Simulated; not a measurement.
KZnF3 (Pm-3m), PBEsol, rigid bands run with an electronic-structure code: N_c = 7.87e18 cm⁻³ at 300 K and an electron conductivity mass of 0.447 mₑ.

For 1e17 electrons per cm³ at 300 K, place the Fermi level, estimate the Seebeck coefficient of a parabolic band with constant τ, and give mobility and conductivity for τ = 5 fs.

The level lies k_BT ln(N_c/n) = 0.113 eV below the conduction-band minimum. S ≈ −(k_B/e)[ln(N_c/n) + 5/2] = -592 μV/K, against -586 μV/K from the full bands (mean over directions). μ = eτ/m = 19.7 cm²/(V·s) and σ = neμ = 0.315 S/cm. τ is assumed, not computed.

Band transport and this doping are assumed; polarons and phonon drag are left out. Spin-orbit coupling is left out.

Formula and space group known from diffraction (Crystallography Open Database), not checked to be the room-temperature form: KZnF3 (Pm-3m).
